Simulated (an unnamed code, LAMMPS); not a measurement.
Crystalline Si, 1000 atoms, one frame of classical dynamics at 100 K, cell scaled from the potential's lattice parameter to the PBE one and held. Cell 27.35 × 27.35 × 27.35 Å, Si1000, 1000 atoms. Prepared with LAMMPS with modified Tersoff potential of Kumagai et al. (Si.tersoff.mod): 30 ps at 100 K at fixed volume, last frame. 

Basis: localised support functions (accuracy medium) on a full density matrix. k-points: zone centre alone; occupations: Fermi-Dirac, 0.010 eV; spin polarisation not allowed. Spin-orbit coupling is left out.

### Question
Give the energy, gap and bonding at the level PBE, support functions at accuracy medium on the grid of 420 eV in the unnamed code.

### Answer

* **energy of this one frame (with the electrons' smearing term) over the static perfect crystal, per atom**: 8 meV/atom
* **Kohn-Sham gap of the cell on its k-mesh**: 0.59 eV
* **coordination (neighbours within 2.811 Å)**: 100.0 % 4-fold
* **Si-Si bonds, mean ± spread**: 2.369 ± 0.026 Å
* **bond angles, mean ± spread**: 109.5° ± 1.4°
* **pressure (static part)**: 0.08 GPa
